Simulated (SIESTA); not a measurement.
**Worked example: self-consistent single point of CsBr (P4mm, 2 atoms in the cell) in SIESTA**

Level of theory: GGA PBE, numerical atomic orbitals DZP, PseudoDojo PBE standard norm-conserving potentials (rewritten from UPF to PSML) run with SIESTA.

Input as run:

```
# files in the folder: Cs.psml Br.psml (PseudoDojo PBE standard)
SystemName  CsBr
SystemLabel csbr

NumberOfAtoms                2
NumberOfSpecies              2
%block ChemicalSpeciesLabel
  1 55 Cs
  2 35 Br
%endblock ChemicalSpeciesLabel
LatticeConstant              4.268550 Ang
%block LatticeVectors
     1.000000000    0.000000000    0.000000000
     0.000000000    1.000000000    0.000000000
     0.000000000    0.000000000    1.000000000
%endblock LatticeVectors
AtomicCoordinatesFormat      Fractional
%block AtomicCoordinatesAndAtomicSpecies
     0.000000000    0.000000000    0.011714000  1
     0.500000000    0.500000000    0.500000000  2
%endblock AtomicCoordinatesAndAtomicSpecies

XC.functional                GGA
XC.authors                   PBE
PAO.BasisSize                DZP
PAO.EnergyShift              0.01 Ry
MeshCutoff                   400 Ry
%block kgrid.MonkhorstPack
    6   0   0  0.0
    0   6   0  0.0
    0   0   6  0.0
%endblock kgrid.MonkhorstPack
OccupationFunction           FD
ElectronicTemperature        232.09 K

MaxSCFIterations             150
SCF.Mixer.Method             Pulay
SCF.Mixer.Weight             0.1
SCF.Mixer.History            8
SCF.DM.Tolerance             1.0E-05
Diag.ParallelOverK           true
WriteForces                  true
```

The program printed (abridged):

```
reinit: Reading from file input.fdf

reinit: System Name: CsBr
reinit: System Label: csbr

coor:   Atomic-coordinates input format  =     Fractional

siesta: Atomic coordinates (Bohr) and species
siesta:      0.00000   0.00000   0.09449  1        1
siesta:      4.03320   4.03320   4.03320  2        2

siesta: System type = bulk

initatomlists: Number of atoms, orbitals, and projectors:      2    22    36

siesta: ******************** Simulation parameters ****************************
redata: Spin configuration                          = none
redata: Time-Reversal Symmetry                      = T
redata: Number of Atomic Species                    =        2
redata: Mesh Cutoff                                 =   400.0000 Ry
redata: Net charge of the system                    =     0.0000 |e|
redata: Min. number of SCF Iter                     =        0
redata: Max. number of SCF Iter                     =      150
redata: SCF convergence failure will abort job
redata: SCF mix quantity                            = Hamiltonian
redata: Mix DM or H after convergence               =   F
redata: Recompute H after scf cycle                 =   F
redata: Mix DM in first SCF step                    =   T
redata: No kicks to SCF
redata: DM Mixing Weight for Kicks                  =     0.5000
redata: Require Harris convergence for SCF          =   F
redata: Harris energy tolerance for SCF             =     0.000100 eV
redata: Require DM convergence for SCF              =   T
redata: DM tolerance for SCF                        =     0.000010
redata: Require EDM convergence for SCF             =   F
redata: EDM tolerance for SCF                       =     0.001000 eV
redata: Require H convergence for SCF               =   T
redata: Hamiltonian tolerance for SCF               =     0.001000 eV
redata: Require (free) Energy convergence for SCF   =   F
redata: (free) Energy tolerance for SCF             =     0.000100 eV
redata: Using DFT-D3 dispersion                     =   F
redata: Using Saved Data (generic)                  =   F
redata: Method of Calculation                       = Diagonalization
redata: Electronic Temperature                      =   232.0900 K
redata: Number of TDED substeps                     =        3
redata: Dynamics option                             = Single-point calculation
redata: Save all siesta data in one NC              =   F
redata: ***********************************************************************

%block SCF.Mixers
  Pulay
%endblock SCF.Mixers

%block SCF.Mixer.Pulay
  # Mixing method
  method pulay
  variant stable

  # Mixing options
  weight 0.1000
  weight.linear 0.1000
  history 8
%endblock SCF.Mixer.Pulay

DM_history_depth set to one: no extrapolation allowed by default for geometry relaxation
Size of DM history Fstack: 1
Total number of electrons:    16.000000
Total ionic charge:    16.000000

* ProcessorY, Blocksize:    1  23

* Orbital distribution balance (max,min):    22    22

k-point displ. along   1 input, could be:     0.00    0.50
k-point displ. along   2 input, could be:     0.00    0.50
k-point displ. along   3 input, could be:     0.00    0.50
 Kpoints in:          144 . Kpoints trimmed:          132

siesta: k-grid: Number of k-points = 132
siesta: k-points from Monkhorst-Pack grid
siesta: k-cutoff (effective) =    12.806 Ang
siesta: k-point supercell and displacements
siesta: k-grid:     6     0     0      0.000
siesta: k-grid:     0     6     0      0.000
siesta: k-grid:     0     0     6      0.000

diag: Algorithm                                     = D&C
diag: Parallel over k                               =   F
diag: Use parallel 2D distribution                  =   F
diag: Parallel block-size                           = 23
diag: Parallel distribution                         =     1 x     1
diag: Used triangular part                          = Lower
diag: Absolute tolerance                            =  0.100E-15
diag: Orthogonalization factor                      =  0.100E-05
diag: Memory factor                                 =  1.0000

superc: Internal auxiliary supercell:     5 x     5 x     5  =     125
superc: Number of atoms, orbitals, and projectors:    250   2750   4500

                        Single-point calculation

superc: Internal auxiliary supercell:     5 x     5 x     5  =     125
superc: Number of atoms, orbitals, and projectors:    250   2750   4500

outcell: Unit cell vectors (Ang):
        4.268550    0.000000    0.000000
        0.000000    4.268550    0.000000
        0.000000    0.000000    4.268550

outcell: Cell vector modules (Ang)   :    4.268550    4.268550    4.268550
outcell: Cell angles (23,13,12) (deg):     90.0000     90.0000     90.0000
outcell: Cell volume (Ang**3)        :     77.7752
new_DM -- step:     1
Initializing Density Matrix...

Attempting to read DM from file... Failed...
DM filled with atomic data:

InitMesh: MESH = 54 x 54 x 54 = 157464
InitMesh: Mesh cutoff (required, used) =   400.000   442.312 Ry

stepf: Fermi-Dirac step function

        iscf     Eharris(eV)        E_KS(eV)     FreeEng(eV)     dDmax    Ef(eV) dHmax(eV)
   scf:    1    -1066.144143    -1065.873095    -1065.873095  0.383698 -3.526180  2.450486
   scf:    2    -1066.025780    -1065.950984    -1065.950984  0.014982 -3.765864  2.081686
   scf:    3    -1066.218157    -1066.116934    -1066.116934  0.062167 -4.900723  0.375441
   scf:    4    -1066.111391    -1066.116673    -1066.116673  0.043481 -5.350211  0.378172
   scf:    5    -1066.125017    -1066.121535    -1066.121535  0.021177 -5.226233  0.054651
   scf:    6    -1066.121734    -1066.121656    -1066.121656  0.006793 -5.189390  0.002433
   scf:    7    -1066.121656    -1066.121656    -1066.121656  0.000330 -5.190067  0.002754
   scf:    8    -1066.121657    -1066.121656    -1066.121656  0.000193 -5.188923  0.001705
mix: Pulay -- inversion failed, > SVD [rank/size] 4 / 7
   scf:    9    -1066.121657    -1066.121657    -1066.121657  0.000035 -5.188766  0.001454
mix: Pulay -- inversion failed, > SVD [rank/size] 3 / 7
   scf:   10    -1066.121657    -1066.121657    -1066.121657  0.000176 -5.187776  0.000062
mix: Pulay -- inversion failed, > SVD [rank/size] 4 / 7
   scf:   11    -1066.121657    -1066.121657    -1066.121657  0.000007 -5.187809  0.000037

SCF Convergence by DM+H criterion
max |DM_out - DM_in|         :     0.0000071519
max |H_out - H_in|      (eV) :     0.0000365698
SCF cycle converged after 11 iterations

Using DM_out to compute the final energy and forces

siesta: E_KS(eV) =            -1066.1217

siesta: E_KS - E_eggbox =     -1066.1217

siesta: Atomic forces (eV/Ang):
     1   -0.000000   -0.000000   -0.056556
     2    0.000000    0.000000    0.056354
   Tot   -0.000000    0.000000   -0.000202
   Max    0.056556
   Res    0.032594    sqrt( Sum f_i^2 / 3N )
   Max    0.056556    constrained

Stress tensor Voigt[x,y,z,yz,xz,xy] (kbar):      -14.56      -14.56      -14.47        0.00        0.00        0.00
(Free)E + p*V (eV/cell)    -1065.4165
Target enthalpy (eV/cell)    -1066.1217

siesta: Program's energy decomposition (eV):
siesta: Ebs     =      -211.311663
siesta: Eions   =      1648.478241
siesta: Ena     =       488.993073
siesta: Ekin    =       263.651266
siesta: Enl     =       149.147582
siesta: Eso     =         0.000000
siesta: Edftu   =         0.000000
siesta: DEna    =        10.680480
siesta: DUscf   =         0.381625
siesta: DUext   =         0.000000
siesta: Ex      =      -303.169990
siesta: Ec      =       -27.327452
siesta: Exc     =      -330.497442
siesta: Eharris =     -1066.121657
siesta: Etot    =     -1066.121657
siesta: FreeEng =     -1066.121657

siesta: Atomic forces (eV/Ang):
siesta:      1   -0.000000   -0.000000   -0.056556
siesta:      2    0.000000    0.000000    0.056354
siesta: ----------------------------------------
siesta:    Tot   -0.000000    0.000000   -0.000202

siesta: Stress tensor (static) (eV/Ang**3):
siesta:    -0.009086    0.000000    0.000000
siesta:     0.000000   -0.009086    0.000000
siesta:     0.000000    0.000000   -0.009028

siesta: Cell volume =         77.775197 Ang**3

siesta: Pressure (static):
siesta:                Solid            Molecule  Units
siesta:           0.00009875          0.00009326  Ry/Bohr**3
siesta:           0.00906704          0.00856273  eV/Ang**3
siesta:          14.52700037         13.71901290  kBar
```

The run converged in 11 iterations.

The starting cell has typed, rounded lattice constants, without a prior relaxation at this level. Its lattice was rescaled by up to half a per cent. One atom was moved a little off its site on purpose. Values carry the incompleteness of an atom-centred basis.

Cost on one core of a shared machine: roughly 30 s.
